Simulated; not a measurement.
**Pressure series in ZrZn2**

The reference is ZrZn$_{2}$ in the cubic Laves (MgCu2 type) structure (space group Fd-3m, No. 227; a = 7.279 Å).

Cell and atoms are relaxed at each pressure.

Method: PBEsol/PAW, no spin-orbit coupling.

Notes on the quantities. enthalpy: H = E + PV relative to the base's energy.

```tsv
case	enthalpy	volume per atom
base	–	16.07 Å³
pressure −2 GPa	-0.20 eV/atom	16.36 Å³
pressure −1 GPa	-0.10 eV/atom	16.21 Å³
pressure 0.3 GPa	+0.03 eV/atom	16.03 Å³
pressure 0.7 GPa	+0.07 eV/atom	15.98 Å³
pressure 1.5 GPa	+0.15 eV/atom	15.88 Å³
pressure 3 GPa	+0.30 eV/atom	15.69 Å³
pressure 5 GPa	+0.49 eV/atom	15.46 Å³
pressure 7.5 GPa	+0.73 eV/atom	15.19 Å³
pressure 10 GPa	+0.97 eV/atom	14.95 Å³
```

Load acts through the strain it causes; cell and atoms are relaxed under it. No phonon test of stability was made. Competing high-pressure phases were not computed. The final runs are not spin-polarised.
